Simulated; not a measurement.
Step 1 of the relaxation of Ag interstitial in corundum, charge 0: positions (Å) and forces (eV/Å). Computed with PBE, PAW (plane waves to 420 eV). 2×2×2 Γ-centred k-points, spin-polarised from a moment of 1 μB. The relaxation began from the geometry relaxed at the charge before, with small random moves. Other starts of this defect can end lower.

```
121
Lattice="9.6175 0.0000 0.0000 -4.8088 8.3290 0.0000 0.0000 0.0000 13.1251" Properties=species:S:1:pos:R:3:forces:R:3 pbc="T T T"
Al    -0.0306    -0.0270     2.3136    0.3760   -0.4630   -1.3812
Al    -0.0018    -0.0006     4.7838    0.1531   -0.1668    0.2881
Al     0.0038    -0.0021     8.3459   -0.2201   -0.0021   -0.0634
Al    -0.0091    -0.0284    10.8212   -0.8487    0.3241    1.1600
Al     0.0530     2.8956     0.2828   -0.6002   -0.6171   -0.1080
Al     0.0100     2.7886     4.1536    0.0859    0.1688   -0.0710
Al     0.0093     2.7918     6.8162    0.0262    0.0977    0.0982
Al    -0.0104     2.8145    10.6379   -0.5693   -0.6640    0.5820
Al     2.4143     1.3947     2.4989    0.1773    0.4999   -0.7909
Al     2.4272     1.3937     6.3120    0.0740   -0.0239    0.1425
Al     2.4123     1.3886     8.9824    0.0524   -0.0158    0.0723
Al     2.4646     1.4239    12.8609    0.6106   -0.0741    0.1568
O     -0.7432     1.2471     3.3871   -0.4954    0.3491    0.1069
O     -1.6837     2.9185     9.7933   -0.0310    0.2008   -0.2195
O     -0.8935     1.5843    11.7875   -0.2913    0.2107   -0.1270
O     -1.4677     2.7896     5.4765   -0.0208   -0.1005   -0.0384
O      1.5046     0.0447     3.3424   -0.2465   -0.7619    0.7842
O      0.6961     1.2714     9.7464    0.3900    0.4739   -0.2616
O      0.7480     1.5089     5.5022   -0.0247    0.0790    0.0858
O     -0.7371     4.0677    12.0403    0.1820    0.1824   -0.0391
O      1.6842     0.1078     7.6299    0.0879    0.0395   -0.1627
O      0.9824     1.5719     1.2870    0.2118    1.1749    0.6654
O      1.4577     2.7501    12.0189   -0.0401    0.2720    0.1678
O      0.7350     4.0521     5.4832   -0.0146    0.0565    0.0429
O      3.0934     0.1359     1.0624    0.5983   -0.2101    0.5193
O      1.6779     2.6652     7.6636   -0.0630    0.0162   -0.1159
O      3.3596     0.0029     9.8106    0.2101    0.0575   -0.3824
O      1.6889     2.9217     3.3357    0.0314   -0.0186    0.0302
O      3.8763     1.3928     7.6556    0.0905    0.0107   -0.0948
O      3.2053     2.6729     1.1021   -0.6283    0.4439    0.2255
Al    -2.3860     4.1508     1.9504   -0.0828    0.2551   -0.1684
Al    -2.4033     4.1600     4.6327    0.0950    0.1272   -0.2057
Al    -2.4031     4.1618     8.4868    0.0238   -0.1037    0.2066
Al    -2.4102     4.1847    11.1705    0.1133   -0.2331    0.2456
Al    -2.3642     6.9099     0.2204    0.2122    0.1328    0.2471
Al    -2.3879     6.9251     4.1471   -0.1115    0.0569   -0.1746
Al    -2.3927     6.9247     6.8140    0.0665    0.0157    0.0302
Al    -2.3455     6.9527    10.6341   -0.3458    0.0126    0.5787
Al     0.0122     5.5601     2.4452   -0.1688    0.1209   -0.2515
Al    -0.0005     5.5561     6.3227    0.0247   -0.1586    0.0342
Al    -0.0017     5.5531     8.9915    0.0428   -0.0015    0.0658
Al     0.0050     5.5674    12.8700   -0.0001    0.2117   -0.0066
O     -3.1277     5.4245     3.3083    0.0071   -0.1481    0.1254
O     -4.0595     7.0713     9.7506    0.3938   -0.6974   -0.1926
O     -3.1071     5.6853    12.0208   -0.7066    0.1739    0.2127
O     -3.8634     6.9277     5.5089    0.0670    0.0573   -0.0793
O     -0.9180     4.1483     3.2711    0.0596    0.0073    0.1877
O     -1.6639     5.4452     9.8414    0.0792   -0.0868   -0.2583
O     -1.6583     5.6576     5.4743   -0.0483    0.0684    0.0062
O     -2.9614     8.2775    11.8720    0.3068   -0.5290   -0.6850
O     -0.7315     4.2800     7.6613    0.0196    0.0317   -0.1027
O     -1.4588     5.5309     1.0991    0.0958    0.0459    0.0100
O     -0.9040     6.9335    12.0291    0.1824   -0.0307   -0.1847
O     -1.6592     8.2133     5.4790    0.0272   -0.0882   -0.0422
O      0.7694     4.3363     1.1044    0.1874   -0.0144    0.1150
O     -0.7302     6.8165     7.6565   -0.0769    0.0745   -0.0553
O      0.9248     4.1606     9.8529    0.1855    0.2868   -0.3317
O     -0.7432     7.0591     3.2829   -0.0235   -0.0308    0.0823
O      1.4690     5.5482     7.6688   -0.0224   -0.0063   -0.0671
O      0.7119     6.8396     1.0989   -0.0298   -0.1053    0.0803
Al     4.7957     0.0042     1.9561   -0.0514    0.1621   -0.5977
Al     4.8062    -0.0031     4.6334    0.0650    0.0313   -0.0776
Al     4.8145    -0.0029     8.4943   -0.0651    0.1197    0.1640
Al     4.8296    -0.0054    11.1739    0.2200    0.1658    0.3409
Al     4.8158     2.7919     0.2588    0.2601   -0.4373   -0.3205
Al     4.8176     2.7799     4.1359   -0.0647   -0.1535   -0.0746
Al     4.8140     2.7766     6.8076   -0.1590   -0.0954    0.0802
Al     4.8165     2.7840    10.6823   -0.0140   -0.3001    0.3670
Al     7.2028     1.3863     2.4902   -0.3234   -0.2314   -0.8310
Al     7.2043     1.4039     6.3086   -0.0954   -0.0770    0.1036
Al     7.2015     1.3953     8.9780   -0.0701   -0.0289    0.2650
Al     7.1750     1.4225    12.8612   -0.1574   -0.1084   -0.3443
O      4.0786     1.2843     3.2869    0.0318   -0.1359    0.1525
O      3.1313     2.8703     9.8601   -0.0484    0.0906   -0.2044
O      4.1268     1.5033    12.0277   -0.2084    0.0657   -0.0465
O      3.3430     2.7790     5.4711    0.0885   -0.0055    0.0742
O      6.2617    -0.0041     3.3133    0.0946   -0.0150    0.2564
O      5.5611     1.2728     9.8531   -0.0755    0.1082   -0.2907
O      5.5415     1.5014     5.4633    0.0752    0.0851    0.0929
O      4.0537     4.0308    12.0283    0.0179    0.2228    0.0996
O      6.4599     0.1180     7.6488    0.0755    0.0163   -0.2326
O      5.7312     1.3947     1.0970    0.0541    0.0367    0.0926
O      6.2587     2.8216    12.0262    0.1783   -0.0542    0.0716
O      5.5493     4.0482     5.4633   -0.0691   -0.0585    0.1049
O      7.8297     0.0298     1.2104   -0.2544    0.5109    0.9559
O      6.4700     2.6655     7.6442    0.0077   -0.0150   -0.0655
O      8.0820    -0.0564     9.7359    0.6429   -0.0307   -0.0710
O      6.4830     2.8824     3.2820   -0.0492    0.1434    0.2872
O      8.6781     1.4019     7.6279   -0.0702   -0.0340   -0.1903
O      7.9449     2.6626     1.0954    0.4249   -0.3536   -0.0816
Al     2.4228     4.1798     1.9584    0.0266   -0.3690   -0.1259
Al     2.4026     4.1615     4.6389    0.0130    0.0674   -0.0081
Al     2.4067     4.1608     8.5049    0.0078   -0.0376    0.0000
Al     2.3970     4.1437    11.1796    0.0998    0.1350    0.2419
Al     2.3889     6.9094     0.2737   -0.8023    0.5185   -0.8188
Al     2.3882     6.9289     4.1589   -0.0354    0.0262   -0.0288
Al     2.3808     6.9341     6.8219    0.1010   -0.0226    0.0543
Al     2.3900     6.8762    10.6445   -0.1451    0.6875    0.7310
Al     4.8136     5.4964     2.4397    0.5804    0.4893    0.1276
Al     4.8099     5.5281     6.3121   -0.2261    0.0965    0.0103
Al     4.8098     5.5339     8.9734   -0.0748    0.0056    0.1309
Al     4.7845     5.5164    12.8931    0.4835    0.0555   -0.6387
O      1.6770     5.4555     3.2887    0.0188   -0.1023   -0.0089
O      0.7347     7.0503     9.8380   -0.1972   -0.2411   -0.2249
O      1.6658     5.6524    12.0358   -0.1923   -0.3527   -0.1454
O      0.9285     6.9309     5.4803   -0.0374    0.0864   -0.0245
O      3.8868     4.1570     3.2894   -0.0912    0.0733   -0.0554
O      3.1301     5.4177     9.8141    0.1223   -0.2983   -0.1959
O      3.1271     5.6586     5.4813    0.0584   -0.1180    0.1095
O      1.6916     8.1905    12.0064   -0.1082    0.2396    0.3437
O      4.0708     4.2710     7.6583    0.1153   -0.0793   -0.1301
O      3.3349     5.5891     1.0839    0.5124   -0.8068    0.6363
O      3.8345     6.8393    11.9366    0.2330   -0.5320   -0.2756
O      3.1293     8.2064     5.5003   -0.1219    0.1205    0.1526
O      5.5558     4.2621     1.0950   -0.1442    0.2530    0.1388
O      4.0702     6.8062     7.6282   -0.0350    0.0012   -0.1788
O      5.7310     4.1711     9.8483    0.0233    0.2090   -0.2381
O      4.0957     6.9887     3.4031    0.0602    0.2449   -0.2667
O      6.2815     5.5385     7.6555    0.0439    0.0200   -0.1004
O      5.6477     6.7786     1.2208   -0.2835   -1.0869    0.2934
Ag     0.0925     0.1715     0.0010   -0.3021    0.1086   -0.2792
```

The cell's energy here lies 0.92 eV above the relaxed end, reached after 10 steps.
